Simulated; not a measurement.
Cell and atoms of molten In12Ga6Zn9O35: The frame is taken from the liquid, at a set temperature of 2300 K (mean kinetic temperature of the stretch 2382 K), run with the CHGNet potential and a short-range wall. O atoms were pushed apart under 1.9 Å during the dynamics, to hinder bonds among them. The volume is set by the preparation, not predicted. It is a model cell: composition and starting density were chosen by hand, and all elements were melted together. Formal charges leave 2 electrons over. The stretch lasted under a few ps.

```
CELL_PARAMETERS angstrom
      9.26548     0.00000     0.00000
      0.00000     9.26548     0.00000
      0.00000     0.00000     9.26548
ATOMIC_POSITIONS crystal
  In 0.71866 0.18570 0.82083
  In 0.70552 0.54723 0.80349
  In 0.91266 0.27523 0.14214
  In 0.97430 0.91396 0.07123
  In 0.29990 0.50369 0.36259
  In 0.87279 0.82792 0.76094
  In 0.93213 0.54406 0.39806
  In 0.29588 0.99904 0.03848
  In 0.14457 0.80494 0.39493
  In 0.36241 0.32806 0.63989
  In 0.32068 0.62230 0.86855
  In 0.19241 0.99086 0.66891
  Ga 0.98670 0.51134 0.94713
  Ga 0.55738 0.82129 0.91533
  Ga 0.90202 0.00513 0.45843
  Ga 0.48959 0.27199 0.10707
  Ga 0.19815 0.28329 0.00913
  Ga 0.47274 0.80961 0.59556
  Zn 0.64525 0.01281 0.13137
  Zn 0.60297 0.04831 0.52808
  Zn 0.68678 0.31923 0.41968
  Zn 0.44435 0.78204 0.22864
  Zn 0.64839 0.61857 0.51284
  Zn 0.30062 0.13758 0.38291
  Zn 0.56407 0.54057 0.13843
  Zn 0.97558 0.28835 0.66320
  Zn 0.75598 0.81213 0.29759
  O  0.27664 0.86879 0.23863
  O  0.25069 0.16671 0.85624
  O  0.88036 0.35847 0.86850
  O  0.50023 0.32496 0.91512
  O  0.14294 0.59923 0.49958
  O  0.29603 0.79003 0.67548
  O  0.72908 0.06395 0.34454
  O  0.45510 0.31562 0.41128
  O  0.53734 0.58576 0.93654
  O  0.73005 0.60237 0.30446
  O  0.94532 0.83053 0.54673
  O  0.07857 0.11367 0.10646
  O  0.89499 0.33814 0.35645
  O  0.66467 0.93961 0.80617
  O  0.36205 0.56212 0.16732
  O  0.28149 0.27796 0.19542
  O  0.46351 0.69089 0.41706
  O  0.68241 0.74360 0.64496
  O  0.47865 0.54792 0.64841
  O  0.40715 0.00681 0.56028
  O  0.57425 0.22959 0.65411
  O  0.07441 0.89626 0.84896
  O  0.16919 0.45974 0.83578
  O  0.87700 0.09069 0.65091
  O  0.81894 0.10075 0.01448
  O  0.93928 0.66339 0.85576
  O  0.63076 0.82883 0.10947
  O  0.16666 0.23489 0.56518
  O  0.06989 0.02223 0.36255
  O  0.46153 0.08031 0.14763
  O  0.97912 0.74490 0.24113
  O  0.82843 0.47348 0.61303
  O  0.36550 0.79581 0.97782
  O  0.06435 0.43201 0.10017
  O  0.66936 0.35345 0.17017
```

All values below come from PBE, scalar-relativistic without spin-orbit coupling (plane waves to 420 eV, PAW). Sampling: the zone centre alone; Fermi-Dirac width 0.1 eV; no spin polarisation.

What static pressure (without the ions' kinetic part) does the frame have on this sampling and cutoff?

5.66 GPa

Give the forces on the atoms.


```csv
atom,Fx,Fy,Fz
In1,-1.12,-0.10,0.39
In2,0.05,-2.36,-2.18
In3,-1.97,-1.44,0.60
In4,0.72,0.68,-0.29
In5,0.88,-1.37,0.67
In6,-0.75,4.68,-3.04
In7,0.84,1.16,1.05
In8,-3.00,0.41,-0.82
In9,-0.97,-0.12,0.72
In10,1.59,0.62,1.68
In11,-1.55,-2.74,-2.71
In12,-0.67,1.68,1.69
Ga13,2.17,-1.16,-1.50
Ga14,-0.09,-1.34,0.85
Ga15,-0.23,1.85,1.08
Ga16,-0.28,1.36,0.01
Ga17,-0.57,1.10,-0.24
Ga18,-0.66,-1.70,-0.69
Zn19,2.67,4.71,0.35
Zn20,0.59,2.00,0.17
Zn21,-0.61,0.22,-0.42
Zn22,1.73,-1.84,-0.21
Zn23,-0.69,-4.29,-3.74
Zn24,-0.68,0.67,-0.83
Zn25,1.42,-0.52,0.95
Zn26,0.13,0.74,-0.51
Zn27,0.74,-1.19,-0.40
O28,-1.31,2.16,-0.72
O29,0.52,-1.58,0.04
O30,-1.03,-0.53,0.03
O31,0.48,-1.07,0.42
O32,-0.35,-0.72,-1.78
O33,-0.47,-0.84,1.18
O34,0.10,-1.62,1.18
O35,-0.50,0.30,0.34
O36,1.70,2.61,-0.14
O37,-0.70,0.77,0.81
O38,0.28,-0.63,-0.77
O39,0.99,-0.16,-0.88
O40,-0.28,-1.90,0.31
O41,-0.25,1.08,0.76
O42,0.41,0.94,-1.05
O43,1.27,0.29,-0.33
O44,0.02,1.49,0.26
O45,-0.36,2.62,2.31
O46,-0.53,-1.19,1.20
O47,-0.29,0.04,-1.33
O48,1.48,-0.77,-0.86
O49,-0.15,0.75,0.93
O50,0.61,0.09,0.85
O51,-0.11,0.63,-0.25
O52,-1.35,-0.85,0.78
O53,-1.38,-1.92,1.82
O54,0.02,-4.22,0.00
O55,0.48,-0.56,0.37
O56,0.96,0.24,0.76
O57,0.63,0.12,0.78
O58,-0.99,0.70,-0.75
O59,-0.39,-0.16,-0.82
O60,1.07,2.69,0.32
O61,0.32,-0.01,1.35
O62,-0.55,-0.54,0.27
```
(forces in eV/Å)
